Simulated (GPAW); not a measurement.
GPAW 25.7.0, DFT, PBE, plane waves, PAW datasets of gpaw-data 1.0.1: TiPbO3 (from the phase in space group 221, mp-19845) (O3TiPb), 5 atoms, spin-polarised from a ferromagnetic start (1 μB on Ti), ending non-magnetic. Basis and mesh were picked for this test and aren't claimed converged.

```
Quantity                                                               Value
-------------------------------------------  -------------------------------
cell                                         3.97, 3.97, 3.97 Å; 90, 90, 90°
task                                                                     scf
mode.name                                                                 pw
mode.ecut                                                             500 eV
xc                                                                       PBE
k mesh                                                                 4×4×4
kpts.gamma                                                              true
occupations.name                                                 fermi-dirac
occupations.width                                                    0.02 eV
convergence.density (electrons an electron)                            1e-05
maxiter                                                                  150
parallel.kpt                                                               2
parallel.band                                                              1
parallel.domain                                                            1
parallel.sl_auto                                                       false
parallel.augment_grids                                                  true
eigensolver.name                                               dav (default)
eigensolver.niter                                                2 (default)
convergence.eigenstates (eV² an electron)                    4e-08 (default)
convergence.energy (eV an electron)                         0.0005 (default)
k-points after symmetry (for each spin)                                   10
bands                                                                     31
electrons                                                                 44
plane waves                                                             1622
coarse grid                                                         21*21*21
symmetry operations                                                       48
```

Settings of this run: mixer.beta = 0.05, mixer.nmaxold = 5, mixer.weight = 50, mixer.backend = broyden, mixer.method = difference; 2 ranks.

```tsv
iteration	energy (eV)	log10 change of eigenstates	log10 change of density
2	-40.379433	-1.13	-0.95
3	-36.366067	-0.51	-1.01
4	-36.360409	-1.94	-1.40
5	-36.314450	-2.76	-1.39
6	-36.146526	-1.29	-1.42
7	-36.175375	-2.61	-2.01
8	-36.143305	-3.93	-2.06
9	-36.092713	-2.47	-2.12
10	-36.091727	-3.71	-2.64
11	-36.091259	-3.64	-2.69
12	-36.091451	-4.78	-2.77
13	-36.091162	-5.39	-2.80
14	-36.090812	-5.24	-2.87
15	-36.090504	-5.27	-2.93
16	-36.090384	-4.09	-2.97
17	-36.090352	-5.22	-3.17
18	-36.090270	-5.50	-3.23
19	-36.090282	-6.56	-3.32
20	-36.090209	-5.46	-3.35
21	-36.090228	-5.01	-3.52
22	-36.090218	-6.84	-3.70
23	-36.090212	-5.88	-3.76
24	-36.090214	-6.79	-3.98
25	-36.090215	-7.79	-4.07
26	-36.090215	-7.45	-4.11
27	-36.090215	-7.70	-4.16
28	-36.090215	-8.08	-4.21
29	-36.090214	-7.53	-4.39
30	-36.090214	-8.01	-4.81
31	-36.090213	-8.83	-4.89
32	-36.090213	-9.65	-4.85
33	-36.090214	-9.28	-4.93
34	-36.090213	-9.43	-5.04
```

It converged after 34 SCF iterations.

**Question.** Which change of one setting makes this cycle converge in far fewer steps?

**Answer.** Several could match; the one computed here: mixer.beta = 0.2 (17 SCF iterations), all else kept. The other changes of this size gave: mixer.backend = fft (23); mixer.backend = pulay (default) (24). With more settings changed, the fewest of all runs of this system: mixer.beta = 0.4, mixer.nmaxold = 8, mixer.weight = 1, mixer.backend = pulay (default) (12). The first change moves the result by: energy under 0.001 meV/atom, site moments under 0.001 μB. Counts are of single runs.
